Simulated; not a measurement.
Start from CsPbBr3 in the cubic perovskite structure (space group Pm-3m, No. 221; a = 5.8721 Å).

One thing is altered: every Pb is replaced by Os; the structure is relaxed again.

Levels (PAW, earlier PAW set): PBEsol (420 eV, no spin-orbit coupling); r2SCAN (500 eV, spin-orbit coupling left out).

The geometry is relaxed with PBEsol.

PBEsol largest site moment: 1.23 μB
PBEsol pressure: 0.0 GPa
PBEsol magnetic state: ferromagnetic

With r2SCAN at the same geometry, the largest site moment grows by 0.16 μB to 1.39 μB; the pressure goes from zero to 2.7 GPa; the magnetic state remains ferromagnetic.

Other magnetic orders, which the real material may have, were not ruled out. Single points use the geometry relaxed with PBEsol. Their cutoffs differ, which shifts pressures a little. Stability against distortions was not tested. As relaxed here, CsOsBr3 is a hypothetical phase, not in the database extracts checked. No Hubbard U is applied, and correlation can decide whether such a compound is a metal. Many cubic perovskites are stable only at high temperature; tilts and polar distortions were not tested. This is not the structure that CsPbBr3 has at room temperature and ambient pressure.
